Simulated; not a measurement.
# CaS: biaxial strain −0.50 %, plane normal [001], relaxed out of plane

Base system: CaS in the rock salt structure (space group Fm-3m, No. 225; a = 5.6332 Å). Axes: x, y, z lie along the cube axes.

It is then changed as follows: compressive biaxial strain of 0.50 % in the plane normal to [001], as in epitaxy on a mismatched substrate; the out-of-plane cell vector and the atoms relax.

Level of theory: DFT with PBEsol, PAW potentials and a 420 eV plane-wave cutoff, without spin-orbit coupling. Γ-centred 10×10×10 mesh, Fermi–Dirac width 0.05 eV.

```csv
quantity,base,changed,shift
volume per atom,22.34 Å³,22.16 Å³,-0.186 Å³
shortest interatomic distance,2.817 Å,2.803 Å,-0.014 Å
energy relative to the base (free energy F),0 meV/atom,+0.5 meV/atom,+0.5 meV/atom
"pressure (mean of the normal stresses, compression positive)",0.00 GPa,0.53 GPa,+0.53 GPa
band gap,2.16 eV,2.13 eV,-0.03 eV
gap character,–,"indirect, Γ → X",–
smallest direct gap,3.00 eV,2.97 eV,-0.03 eV
electron mass,"1.4 mₑ along k, 0.29 mₑ across (at X)","1.4 mₑ along k, 0.29 mₑ across (at X)",–
"valence-band top at Γ (three highest levels, from the VBM)","0.00, 0.00, 0.00 eV","0.00, 0.00, -0.01 eV",–
"valley order (the lowest conduction-band minima on the path, energy above the VBM, named in the base's zone)",X along ⟨100⟩ 2.16 eV,X along [100] 2.13 eV; X along [001] 2.14 eV,–
out-of-plane strain,–,+0.16 %,–
mean in-plane stress (compression positive),–,+0.8 GPa,–
```

Final structure (turned so that z lies along the plane normal):

```yaml
crystal:
  lattice:
    - [3.96336, 0.00000, 0.00000]
    - [0.00000, 3.96336, 0.00000]
    - [1.98168, -1.98168, 2.82124]
  atoms:
    - { symbol: Ca, position: [0.00000, 0.00000, 0.00000] }
    - { symbol: S, position: [0.50000, 0.50000, 0.00000] }
```

Masses are band curvatures over ±0.01 Å⁻¹ around the edge. Along k means along the line from Γ to the band edge. No phonon test of stability was made. k-point labels follow each cell's own Brillouin zone.
